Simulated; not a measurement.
The reference is Ge in the diamond structure (space group Fd-3m, No. 227; a = 5.7001 Å).

It is then changed as follows: cell and atoms relaxed at P = 1.5 GPa.

Levels (PAW): PBE-D3(BJ) (420 eV, spin-orbit coupling left out); HSE06 (420 eV, scalar-relativistic without spin-orbit coupling); PBE+SOC (420 eV, noncollinear with spin-orbit coupling); HSE06+SOC (420 eV, noncollinear with spin-orbit coupling).

One geometry, relaxed with PBE-D3(BJ), under each level:

The valence-band top lists the three highest levels at Γ (Kramers pairs under SOC), from the VBM.

```json
[
 {"level": "PBE-D3(BJ)", "band gap": "under 0.05 eV", "lowest conduction level above the VBM at special points": "Γ 0.03 eV; L 0.18 eV; X 0.75 eV", "valence-band top at Γ": "0.00, 0.00, 0.00 eV"},
 {"level": "HSE06", "band gap": "0.81 eV", "lowest conduction level above the VBM at special points": "Γ 0.87 eV; L 0.81 eV; X 1.26 eV", "valence-band top at Γ": "–"},
 {"level": "PBE+SOC", "band gap": "zero", "lowest conduction level above the VBM at special points": "–", "valence-band top at Γ": "–"},
 {"level": "HSE06+SOC", "band gap": "0.70 eV", "lowest conduction level above the VBM at special points": "Γ 0.77 eV; L 0.70 eV; X 1.16 eV", "valence-band top at Γ": "0.00, 0.00, -0.32 eV"}
]
```

Single-point levels were not relaxed again; they use the geometry named. Differences between runs with and without spin-orbit coupling are approximate. Relaxations keep the symmetry of their start, so a distortion to a lower symmetry or another phase is not found. The base started in C2/m and relaxed to Fd-3m at this level. Whether a small gap is open or closed can change with the level of theory.
